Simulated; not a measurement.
Defect migration in CsCl (Pm-3m): Cl vacancy, charge state +1. Method: PBE, PAW (plane waves to 420 eV).

Cell of 54 host sites held at the relaxed PBE lattice; the Γ point alone; Fermi-Dirac width 0.01 eV, spin-restricted; finite-size errors left in. No zero-point or tunnelling terms. Spin-orbit coupling is left out. The charge state is imposed; whether it is stable for some Fermi level was not computed. Forms of the defect that were not tried may lie lower.

Barriers: single points on a 2×2×2 k-point mesh shifted by half a step at the bands' geometries.

The step: a nearby Cl atom hops onto the vacant site; the atom moves 3.81 Å along (0.00, 0.00, 0.91) of the unit cell; the moving atom's nearest Cs neighbours are at 3.60 Å at both ends.

Task: Estimate the migration barrier of this step that PBE, PAW returns for this input.

Result: 0.28 eV, the same both ways. At the saddle the moving atom has neighbours 4 Cs at 3.24 to 3.25 Å. The saddle point's order was not checked, and it lies on a symmetry element of the cell, where a band can be held.
